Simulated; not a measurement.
Base system: Li in the bcc (W type) structure (space group Im-3m, No. 229; a = 3.435 Å).

The other end (x = 1) is Na in the bcc (W type) structure (space group Im-3m, No. 229): 36.92 Å³/atom, gap zero.

The values are results of PBE (PAW, scalar-relativistic without spin-orbit coupling), earlier PAW set, not measurements.

Before the change:

- Volume per atom: 20.26 Å³

Now apply this change: Na replaces 50.0 % of the Li, ordered in a cell of 4 atoms (starting symmetry P2_1/m) and fully relaxed.

Starting cell:

```yaml
crystal:
  lattice:
    - [-1.92627, 1.92627, 1.92627]
    - [3.85254, 3.85254, 0.00000]
    - [-1.92627, 1.92627, -5.77881]
  atoms:
    - { symbol: Li, position: [0.00000, 0.00000, 0.00000] }
    - { symbol: Na, position: [0.50000, 0.00000, 0.50000] }
    - { symbol: Na, position: [0.25000, 0.50000, 0.75000] }
    - { symbol: Li, position: [0.75000, 0.50000, 0.25000] }
```

Problem. What does the calculation give for the mixing energy after the change?

Solution. The mixing energy comes out as +0.05 eV/atom (to 0.01 eV only: unlike meshes or grids).

Problem. Estimate the effect on the volume per atom.

Solution. The volume per atom increases by 8.21 Å³, from 20.26 Å³ to 28.47 Å³.

Each cell is one ordered arrangement of few atoms, which overstates ordering effects compared with a random alloy. Whether these cells are dynamically stable was not tested.
